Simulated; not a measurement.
Start of a relaxation of MgI2 on MgI2 (MgI2 octahedral (1T); facing atoms over hollows or bridges):

```yaml
crystal:
  lattice:
    - [4.13330, 0.00000, 0.00000]
    - [-2.06665, 3.57955, 0.00000]
    - [0.00000, 0.00000, 27.90000]
  atoms:
    - { symbol: I, position: [0.66667, 0.33333, 0.32258] }
    - { symbol: Mg, position: [0.00000, 0.00000, 0.38351] }
    - { symbol: I, position: [0.33333, 0.66667, 0.44444] }
    - { symbol: I, position: [0.00000, 0.00000, 0.55556] }
    - { symbol: Mg, position: [0.33333, 0.66667, 0.61649] }
    - { symbol: I, position: [0.66667, 0.33333, 0.67742] }
```

Level of theory: PBE+D3(BJ) (plane waves to 420 eV, PAW). No spin–orbit coupling. Its k-point mesh 9×9×1, Fermi–Dirac width 0.01 eV. A dipole correction is on.

Held fixed: the whole cell; free forces relaxed under 0.012 eV/Å.

Problem. What does it relax into, and how much energy is released?

Solution. The energy falls by 0.047 eV, and the end has space group P-3m1, which the start had and the run cannot lower; the largest move of an atom within the cell is 0.204 Å (I3).

```yaml
crystal:
  lattice:
    - [4.13330, 0.00000, 0.00000]
    - [-2.06665, 3.57955, 0.00000]
    - [0.00000, 0.00000, 27.90000]
  atoms:
    - { symbol: I, position: [0.66667, 0.33333, 0.31691] }
    - { symbol: Mg, position: [0.00000, 0.00000, 0.37709] }
    - { symbol: I, position: [0.33333, 0.66667, 0.43715] }
    - { symbol: I, position: [0.00000, 0.00000, 0.56285] }
    - { symbol: Mg, position: [0.33333, 0.66667, 0.62291] }
    - { symbol: I, position: [0.66667, 0.33333, 0.68309] }
```
